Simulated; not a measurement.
System: antifluorite Rb2S. Method: BLYP (PAW).

Settings: plane-wave cutoff 520 eV, 8×8×8 k mesh, Fermi–Dirac smearing 0.01 eV, scalar-relativistic PAW data made under PBE.

Results at a series of volumes:

```csv
V (Å³/atom),E − E_lowest (meV/atom),P (GPa)
39.809,7.46,0.996
40.656,3.19,0.627
41.503,0.77,0.296
42.350,0.00,0.000
43.197,0.71,-0.265
44.044,2.76,-0.503
44.891,5.99,-0.716
```

### Question
Estimate the bulk modulus and its pressure derivative from these points.

### Answer
V0 = 42.351 Å³/atom, B0 = 14.0 GPa, B′ = 4.5 (fit to the energies at full precision).

Note: the cell is over a tenth larger than the published one: the level's own overestimate first of all, though another phase or state, or a fault of the published cell, is possible.

The computed numbers hold no vibrational or temperature effects.

It cost roughly 29 core-seconds of CPU time.
